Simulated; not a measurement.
**A computed series for PbF2: response to strain**

Start from PbF2 in the fluorite structure (space group Fm-3m, No. 225; a = 6.0007 Å). Axes: x, y, z lie along the cube axes.

Strains are applied to the cell and any free atomic positions relax; under biaxial strain the out-of-plane vector relaxes too.

Computed with PBE, scalar-relativistic without spin-orbit coupling.

Notes on the quantities. in-plane stress: mean in-plane stress (compression positive); energy relative to the base: free energy F.

| change | ratio −ε⊥/ε∥ | in-plane stress | band gap | energy relative to the base |
|---|---|---|---|---|
| base | – | – | 4.42 eV | 0 meV/atom |
| biaxial strain −3.00 %, plane normal [001], relaxed out of plane | 0.99 | +3.2 GPa | 4.24 eV | +11 meV/atom |
| biaxial strain −2.50 %, plane normal [001], relaxed out of plane | 0.99 | +2.7 GPa | 4.28 eV | +7.5 meV/atom |
| biaxial strain −2.00 %, plane normal [001], relaxed out of plane | 0.98 | +2.1 GPa | 4.32 eV | +4.8 meV/atom |
| biaxial strain −0.50 %, plane normal [001], relaxed out of plane | – | +0.5 GPa | 4.40 eV | +0.3 meV/atom |
| biaxial strain +0.50 %, plane normal [001], relaxed out of plane | – | -0.5 GPa | 4.39 eV | +0.3 meV/atom |
| biaxial strain +1.00 %, plane normal [001], relaxed out of plane | 0.93 | -1.0 GPa | 4.35 eV | +1.2 meV/atom |
| biaxial strain +1.50 %, plane normal [001], relaxed out of plane | 0.92 | -1.6 GPa | 4.32 eV | +2.6 meV/atom |
| biaxial strain +2.00 %, plane normal [001], relaxed out of plane | 0.91 | -2.1 GPa | 4.28 eV | +4.7 meV/atom |
| biaxial strain +3.00 %, plane normal [001], relaxed out of plane | 0.89 | -3.1 GPa | 4.23 eV | +10 meV/atom |

With Pb present, leaving out spin-orbit coupling can change the band edges. Whether these cells are dynamically stable was not tested.
